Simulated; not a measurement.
Consider the following.

```yaml
crystal:
  lattice:
    - [3.20193, 0.02125, -0.03259]
    - [-1.58256, 2.72940, 0.04964]
    - [-0.05301, 0.06262, 5.18671]
  atoms:
    - { symbol: Mg, position: [0.33000, 0.66475, 0.75000] }
    - { symbol: Mg, position: [0.67000, 0.33525, 0.25000] }
```

No spin polarisation.

Level of theory: DFT with PBE, PAW potentials and a 420 eV plane-wave cutoff, no SOC. Γ-centred 21×21×11 mesh, Fermi–Dirac width 0.1 eV.

Estimate the band gap.

Zero.

What space group does the calculation give?

P-1 (No. 2).

What stress (xx, yy, zz, yz, xz, xy; compression positive) does the calculation give?

(0.2, 0.7, 0.3, -0.4, 0.4, -0.3) GPa.

The cells carry an imposed strain or load. Whether these cells are dynamically stable was not tested. The cell was made from Mg in the hcp (Mg type) structure (space group P6_3/mmc, No. 194) by this change: strain tensor (xx, yy, zz, yz, xz, xy) = (+0.21, −0.98, −0.19, +1.21, −1.02, +0.67) %.
